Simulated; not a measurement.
Computed paths: interstitial Cu in rhombohedral GeTe, charge state +1

System: interstitial Cu in rhombohedral GeTe (charge state +1). Method: PBE, PAW (plane waves to 420 eV).

Settings: 54 host sites, the relaxed PBE lattice, one k-point at (0.125, 0.250, 0.250), smearing 0.01 eV, spin-restricted, no image-charge correction. No zero-point or tunnelling terms. Spin-orbit coupling is left out. The charge state is imposed; whether it is stable for some Fermi level was not computed. Sites that were not tried may lie lower.

Barriers: single points on a 2×2×2 k-point mesh shifted by half a step along c at the bands' geometries (for the routes in the table they differ from the bands' own by up to 0.07 eV, and are uncertain by about as much).

```csv
Route,Start site over the lowest site run (eV),Hop (Å),Forward barrier (eV),Backward barrier (eV),Neighbours at the start,Neighbours at the saddle,Saddle order,"Forward, on the band's own sampling (eV)"
Cu moves alone to another site,0.08,1.26,0.05,0.13,"Ge at 2.55, Ge at 2.67, Ge at 2.73; Te at 2.61, 2 Te at 2.69, Te at 2.86 Å","Ge at 2.69, Ge at 2.72, Ge at 2.79, Ge at 2.84; 2 Te at 2.61, Te at 2.68, Te at 2.99 Å",first order,0.06
"several atoms move together, Cu the farthest",0.02,2.15,0.22,0.24,"Ge at 2.44, Ge at 2.77, Ge at 3.01, Ge at 3.06; Te at 2.60, Te at 2.61, Te at 2.63 Å","Ge at 2.44, Ge at 2.52; Te at 2.46, Te at 2.47 Å",first order,0.17
```

Paths come from climbing-image nudged elastic band runs.   A further band (several atoms move together, Cu the farthest, 2.51 Å) gave 0.11 eV forward on its own sampling but 0.20 eV on the 2×2×2 mesh, so the single k-point is too coarse for it. Also, a shoulder points to a second hump between its images, so it is not taken as a result.

The whole set of runs took very roughly 11 core-hours.
